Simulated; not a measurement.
The parent structure is HgSe in the zinc blende structure (space group F-43m, No. 216; a = 6.260 Å). Axes: x, y, z lie along the cube axes.

Method: PBE (PAW; 420 eV plane waves; scalar-relativistic without spin-orbit coupling).

Base values:

Pressure: 0.0 GPa
Shortest interatomic distance: 2.711 Å
Band gap: zero

Now apply this change: uniaxial strain ε_zz = +2.50 %, all other strain components held at zero; the atoms relax in the strained cell.

Question: Predict the new energy relative to the base, pressure, shortest interatomic distance and band gap.

Answer: The energy goes up by 3.1 meV/atom; the pressure (mean of the normal stresses, compression positive) goes from zero to -1.0 GPa; the shortest interatomic distance grows by 0.0228 Å (2.711 Å → 2.733 Å); the band gap stays zero.

With Hg present, leaving out spin-orbit coupling can change the band edges. Whether these cells are dynamically stable was not tested. All final runs are without spin polarisation. A zero or small gap of HgSe can be the functional's error rather than a property of the material.
